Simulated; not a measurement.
The starting structures come from a database of crystals and need not be the phases stable at ambient conditions.

 Where the default PAW files enter, the runs use the earlier of the program's two default sets.

Given:

```xyz
20
Lattice="3.8085 0.0000 0.0000 -1.9042 3.2982 0.0000 0.0000 0.0000 31.1364" Properties=species:S:1:pos:R:3 pbc="T T T"
Zn     0.0000     0.0000    18.6818
Zn     1.9042     1.0994     6.2304
Zn     1.9042     1.0994    24.9091
Zn     0.0000     2.1988    21.7923
Zn     0.0000     0.0000     9.3409
Zn     0.0000     0.0000     0.0000
Zn     0.0000     2.1988    28.0258
Zn     1.9042     1.0994    15.5682
Zn     0.0000     2.1988     3.1167
Zn     0.0000     2.1988    12.4545
S      0.0000     0.0000     2.3383
S      0.0000     0.0000    21.0139
S      0.0000     2.1988    30.3548
S      0.0000     2.1988    14.7898
S      1.9042     1.0994    17.9034
S      0.0000     2.1988    24.1276
S      1.9042     1.0994     8.5625
S      0.0000     2.1988     5.4489
S      0.0000     0.0000    11.6761
S      1.9042     1.0994    27.2443
```

Space group of this cell: P3m1. The cell is taken as given.

Computed with r2SCAN (plane waves, PAW).

The current runs along the normal of the first two printed vectors; no spin-orbit coupling. Scaled by the factor s: the length along the current (ions clamped). Meshes 12×12×1 and 12×12 across the current in all rows.

| s | mean pressure (GPa) | slowest mid-gap decay constant κ (1/Å) |
|---|---|---|
| 0.97 | 2.8 | ? |
| 1.00 | 0.1 | 0.174 |
| 1.03 | -2.0 | 0.164 |

Take the slope of the slowest mid-gap decay constant κ against ln s from the two given rows, extrapolate to s = 0.97, and say what the run there gives.

Slope = (0.164 − 0.174) / ln 1.03 = -0.338 1/Å. The line gives 0.174 + (-0.338) × ln 0.97 = 0.184 1/Å. The run gives 0.183 1/Å, which agrees with the line within the rounding of the given values.
